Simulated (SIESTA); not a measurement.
**SIESTA run on CdTe (F-43m, 2 atoms in the cell): self-consistent single point**

Level of theory: GGA PBE, numerical atomic orbitals DZP, PseudoDojo PBE standard norm-conserving potentials (rewritten from UPF to PSML) (SIESTA 5.4.2).

This input was run:

```
# files in the folder: Cd.psml Te.psml (PseudoDojo PBE standard)
SystemName  CdTe
SystemLabel cdte

NumberOfAtoms                2
NumberOfSpecies              2
%block ChemicalSpeciesLabel
  1 48 Cd
  2 52 Te
%endblock ChemicalSpeciesLabel
LatticeConstant              1.0 Ang
%block LatticeVectors
     0.000000000    3.249720000    3.249720000
     3.249720000    0.000000000    3.249720000
     3.249720000    3.249720000    0.000000000
%endblock LatticeVectors
AtomicCoordinatesFormat      Fractional
%block AtomicCoordinatesAndAtomicSpecies
     0.000000000    0.000000000    0.000000000  1
     0.250000000    0.250000000    0.250000000  2
%endblock AtomicCoordinatesAndAtomicSpecies

XC.functional                GGA
XC.authors                   PBE
PAO.BasisSize                DZP
PAO.EnergyShift              0.01 Ry
MeshCutoff                   350 Ry
%block kgrid.MonkhorstPack
    7   0   0  0.0
    0   7   0  0.0
    0   0   7  0.0
%endblock kgrid.MonkhorstPack
OccupationFunction           FD
ElectronicTemperature        50.0 meV

MaxSCFIterations             150
SCF.Mixer.Method             Broyden
SCF.Mixer.Weight             0.25
SCF.Mixer.History            8
SCF.DM.Tolerance             1.0E-05
Diag.ParallelOverK           true
WriteForces                  true
Charge.Mulliken              end
```

Output (repeated stretches shortened):

```
reinit: Reading from file input.fdf

reinit: System Name: CdTe
reinit: System Label: cdte

coor:   Atomic-coordinates input format  =     Fractional

siesta: Atomic coordinates (Bohr) and species
siesta:      0.00000   0.00000   0.00000  1        1
siesta:      3.07054   3.07054   3.07054  2        2

siesta: System type = bulk

initatomlists: Number of atoms, orbitals, and projectors:      2    37    51

siesta: ******************** Simulation parameters ****************************
redata: Spin configuration                          = none
redata: Time-Reversal Symmetry                      = T
redata: Number of Atomic Species                    =        2
redata: Mesh Cutoff                                 =   350.0000 Ry
redata: Net charge of the system                    =     0.0000 |e|
redata: Min. number of SCF Iter                     =        0
redata: Max. number of SCF Iter                     =      150
redata: SCF convergence failure will abort job
redata: SCF mix quantity                            = Hamiltonian
redata: Mix DM or H after convergence               =   F
redata: Recompute H after scf cycle                 =   F
redata: Mix DM in first SCF step                    =   T
redata: No kicks to SCF
redata: DM Mixing Weight for Kicks                  =     0.5000
redata: Require Harris convergence for SCF          =   F
redata: Harris energy tolerance for SCF             =     0.000100 eV
redata: Require DM convergence for SCF              =   T
redata: DM tolerance for SCF                        =     0.000010
redata: Require EDM convergence for SCF             =   F
redata: EDM tolerance for SCF                       =     0.001000 eV
redata: Require H convergence for SCF               =   T
redata: Hamiltonian tolerance for SCF               =     0.001000 eV
redata: Require (free) Energy convergence for SCF   =   F
redata: (free) Energy tolerance for SCF             =     0.000100 eV
redata: Using DFT-D3 dispersion                     =   F
redata: Using Saved Data (generic)                  =   F
redata: Method of Calculation                       = Diagonalization
redata: Electronic Temperature                      =   580.2259 K
redata: Number of TDED substeps                     =        3
redata: Dynamics option                             = Single-point calculation
redata: Save all siesta data in one NC              =   F
redata: ***********************************************************************

%block SCF.Mixers
  Broyden
%endblock SCF.Mixers

%block SCF.Mixer.Broyden
  # Mixing method
  method broyden

  # Mixing options
  weight 0.2500
  weight.linear 0.2500
  weight.prime 0.2500
  history 8
%endblock SCF.Mixer.Broyden

DM_history_depth set to one: no extrapolation allowed by default for geometry relaxation
Size of DM history Fstack: 1
Total number of electrons:    36.000000
Total ionic charge:    36.000000

* ProcessorY, Blocksize:    1  38

* Orbital distribution balance (max,min):    37    37

 Kpoints in:          196 . Kpoints trimmed:          172

siesta: k-grid: Number of k-points = 172
siesta: k-points from Monkhorst-Pack grid
siesta: k-cutoff (effective) =    16.085 Ang
siesta: k-point supercell and displacements
siesta: k-grid:     7     0     0      0.000
siesta: k-grid:     0     7     0      0.000
siesta: k-grid:     0     0     7      0.000

diag: Algorithm                                     = D&C
diag: Parallel over k                               =   F
diag: Use parallel 2D distribution                  =   F
diag: Parallel block-size                           = 38
diag: Parallel distribution                         =     1 x     1
diag: Used triangular part                          = Lower
diag: Absolute tolerance                            =  0.100E-15
diag: Orthogonalization factor                      =  0.100E-05
diag: Memory factor                                 =  1.0000

superc: Internal auxiliary supercell:     3 x     3 x     3  =      27
superc: Number of atoms, orbitals, and projectors:     54    999   1377

                        Single-point calculation

superc: Internal auxiliary supercell:     3 x     3 x     3  =      27
superc: Number of atoms, orbitals, and projectors:     54    999   1377

outcell: Unit cell vectors (Ang):
        0.000000    3.249720    3.249720
        3.249720    0.000000    3.249720
        3.249720    3.249720    0.000000

outcell: Cell vector modules (Ang)   :    4.595798    4.595798    4.595798
outcell: Cell angles (23,13,12) (deg):     60.0000     60.0000     60.0000
outcell: Cell volume (Ang**3)        :     68.6385
new_DM -- step:     1
Initializing Density Matrix...

Attempting to read DM from file... Failed...
DM filled with atomic data:

InitMesh: MESH = 48 x 48 x 48 = 110592
InitMesh: Mesh cutoff (required, used) =   350.000   452.224 Ry

stepf: Fermi-Dirac step function

        iscf     Eharris(eV)        E_KS(eV)     FreeEng(eV)     dDmax    Ef(eV) dHmax(eV)
   scf:    1    -7611.468828    -7617.654926    -7617.654926  1.379776 -2.578235 13.011114
   scf:    2    -7621.950247    -7620.150847    -7620.150847  0.265392 -2.900273  4.903078
   scf:    3    -7620.708803    -7620.519250    -7620.519251  0.153211 -3.119993  0.878700
   scf:    4    -7620.513655    -7620.520916    -7620.520917  0.037846 -3.294721  0.612525
   scf:    5    -7620.529970    -7620.526434    -7620.526435  0.017485 -3.275690  0.130398
   scf:    6    -7620.526952    -7620.526797    -7620.526798  0.006814 -3.273980  0.021919
   [... 2 lines left out ...]
   scf:    9    -7620.526810    -7620.526810    -7620.526811  0.000025 -3.277175  0.003858
   scf:   10    -7620.526810    -7620.526810    -7620.526811  0.000158 -3.277431  0.000421
   scf:   11    -7620.526810    -7620.526810    -7620.526811  0.000016 -3.277486  0.000319
   scf:   12    -7620.526810    -7620.526810    -7620.526811  0.000011 -3.277523  0.000243
   scf:   13    -7620.526810    -7620.526810    -7620.526811  0.000009 -3.277561  0.000180

SCF Convergence by DM+H criterion
max |DM_out - DM_in|         :     0.0000091752
max |H_out - H_in|      (eV) :     0.0001802371
SCF cycle converged after 13 iterations

Using DM_out to compute the final energy and forces

siesta: E_KS(eV) =            -7620.5268

siesta: E_KS - E_eggbox =     -7620.5268

siesta: Atomic forces (eV/Ang):
     1   -0.000056   -0.000056   -0.000056
     2    0.000057    0.000057    0.000057
   Tot    0.000000    0.000000    0.000000
   Max    0.000057
   Res    0.000056    sqrt( Sum f_i^2 / 3N )
   Max    0.000057    constrained

Stress tensor Voigt[x,y,z,yz,xz,xy] (kbar):       -6.91       -6.91       -6.91       -0.21       -0.21       -0.21
(Free)E + p*V (eV/cell)    -7620.2307
Target enthalpy (eV/cell)    -7620.5268

siesta: Program's energy decomposition (eV):
siesta: Ebs     =     -1191.251343
siesta: Eions   =      9963.039769
siesta: Ena     =      1085.743074
siesta: Ekin    =      3224.849738
siesta: Enl     =      -684.669460
siesta: Eso     =         0.000000
siesta: Edftu   =         0.000000
siesta: DEna    =        43.795627
siesta: DUscf   =         1.116057
siesta: DUext   =         0.000000
siesta: Ex      =     -1255.208345
siesta: Ec      =       -73.113731
siesta: Exc     =     -1328.322076
siesta: Eharris =     -7620.526810
siesta: Etot    =     -7620.526810
siesta: FreeEng =     -7620.526811

siesta: Stress tensor (static) (eV/Ang**3):
siesta:    -0.004314   -0.000131   -0.000131
siesta:    -0.000131   -0.004314   -0.000131
siesta:    -0.000131   -0.000131   -0.004314

siesta: Cell volume =         68.638507 Ang**3

siesta: Pressure (static):
siesta:                Solid            Molecule  Units
siesta:           0.00004699          0.00004698  Ry/Bohr**3
siesta:           0.00431438          0.00431305  eV/Ang**3
siesta:           6.91239869          6.91026262  kBar

mulliken: Atomic and Orbital Populations:

Species: Cd
Atom  Qatom  Qorb
               4s      5s      5s      4py     4pz     4px     5py     5pz
               5px     4dxy    4dyz    4dz2    4dxz    4dx2-y2 4dxy    4dyz
               4dz2    4dxz    4dx2-y2
   1 19.840   1.992   0.892  -0.002   2.005   2.005   2.005   0.378   0.378
              0.378   1.873   1.873   1.920   1.873   1.920   0.085   0.085

              0.045   0.085   0.045

Species: Te
Atom  Qatom  Qorb
               5s      5s      5py     5pz     5px     5py     5pz     5px
               4dxy    4dyz    4dz2    4dxz    4dx2-y2 5dxy    5dyz    5dz2
               5dxz    5dx2-y2
   2 16.160   1.632   0.100   1.318   1.318   1.318   0.079   0.079   0.079
              2.003   2.003   2.002   2.003   2.002   0.053   0.053   0.031

              0.053   0.031

mulliken: Qtot =       36.000

Mulliken Atomic Populations:
Atom #   charge [q] valence [e]  Species
     1     0.159845   19.840155  Cd
     2    -0.159845   16.159845  Te
 Total     0.000000
```

The run converged in 13 iterations.

The starting cell has typed, rounded lattice constants, without a prior relaxation at this level. Its lattice was rescaled by up to half a per cent. Values carry the incompleteness of an atom-centred basis.
